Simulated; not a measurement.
# ZrO2: uniaxial stress, 3 GPa compression along x

Take ZrO₂ (space group Pca2_1, No. 29; a = 5.257 Å, b = 5.050 Å, c = 5.070 Å) as the base. Axes: x, y, z lie along a, b, c of the conventional cell.

Perturbation: uniaxial stress, 3 GPa compression along x, with the cell and atoms free to relax against it.

All numbers come from PBEsol, no spin-orbit coupling. Settings: 5×5×5 k-points, 0.05 eV Fermi–Dirac smearing.

The space group stays Pca2_1 (No. 29) and the shortest interatomic distance hardly moves (2.035 Å → 2.036 Å). The energy grows by 1.0 meV/atom and the band gap shrinks by 0.02 eV (3.86 eV → 3.84 eV). The gap stays indirect, Γ → k = (0.200, 0.400, 0.400) in the run's primitive reciprocal basis and the smallest direct gap remains 3.97 eV. The valence-band top at Γ (three highest levels, from the VBM) changes from 0.00, -0.11, -0.25 eV to 0.00, -0.08, -0.30 eV and the strain response (xx, yy, zz) comes out as (−0.98, +0.32, +0.20) %. The secant Young's modulus along x comes out as 310 GPa and the mean lateral Poisson ratio is 0.27.

Final structure:

```yaml
crystal:
  lattice:
    - [5.20513, 0.00000, 0.00000]
    - [0.00000, 5.06644, 0.00000]
    - [0.00000, 0.00000, 5.08066]
  atoms:
    - { symbol: Zr, position: [0.03080, 0.26705, 0.24725] }
    - { symbol: Zr, position: [0.96920, 0.73295, 0.74725] }
    - { symbol: Zr, position: [0.53080, 0.73295, 0.24725] }
    - { symbol: Zr, position: [0.46920, 0.26705, 0.74725] }
    - { symbol: O, position: [0.36728, 0.07034, 0.10805] }
    - { symbol: O, position: [0.63272, 0.92966, 0.60805] }
    - { symbol: O, position: [0.86728, 0.92966, 0.10805] }
    - { symbol: O, position: [0.13272, 0.07034, 0.60805] }
    - { symbol: O, position: [0.23347, 0.53820, 0.00070] }
    - { symbol: O, position: [0.76653, 0.46180, 0.50070] }
    - { symbol: O, position: [0.73347, 0.46180, 0.00070] }
    - { symbol: O, position: [0.26653, 0.53820, 0.50070] }
```

Cost of the whole job for the changed cell (relaxation, final SCF and bands): roughly 5 core-minutes.

Beyond what the load breaks, stability against distortions was not tested. This is not the structure that ZrO2 has at room temperature and ambient pressure.
